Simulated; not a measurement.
A structure of Pt 15R (hchhh) (a stacking that need not occur in nature) off equilibrium:

```xyz
15
Lattice="2.8086 0.0000 0.0000 -1.4043 2.4324 0.0000 0.0000 0.0000 34.3987" Properties=species:S:1:pos:R:3 pbc="T T T"
Pt     0.0000     0.0000     0.0000
Pt     0.0000     3.2431     2.2933
Pt     0.0000     1.6216     4.5865
Pt     0.0000     3.2431     6.8797
Pt     0.0000     1.6216     9.1730
Pt     0.0000     3.2431    11.4663
Pt     0.0000     1.6216    13.7595
Pt     0.0000     0.0000    16.0527
Pt     0.0000     1.6216    18.3460
Pt     0.0000     0.0000    20.6393
Pt     0.0000     1.6216    22.9325
Pt     0.0000     0.0000    25.2258
Pt     0.0000     3.2431    27.5190
Pt     0.0000     0.0000    29.8122
Pt     0.0000     3.2431    32.1055
```

These are PBE (plane waves to 420 eV, PAW) values and carry that method's errors. Scalar-relativistic, without spin–orbit coupling. Its k-point mesh 27×27×3, Fermi–Dirac width 0.1 eV.

### Question
What forces act on the atoms (eV/Å, in the order given), and what is the pressure?

### Answer
```
atom     Fx     Fy      Fz
----  -----  -----  ------
Pt1   0.000  0.000   0.204
Pt2   0.000  0.000   0.000
Pt3   0.000  0.000  -0.204
Pt4   0.000  0.000   0.003
Pt5   0.000  0.000  -0.003
Pt6   0.000  0.000   0.204
Pt7   0.000  0.000   0.000
Pt8   0.000  0.000  -0.204
Pt9   0.000  0.000   0.003
Pt10  0.000  0.000  -0.003
Pt11  0.000  0.000   0.204
Pt12  0.000  0.000   0.000
Pt13  0.000  0.000  -0.204
Pt14  0.000  0.000   0.003
Pt15  0.000  0.000  -0.003
```

Pressure: 1.18 GPa.
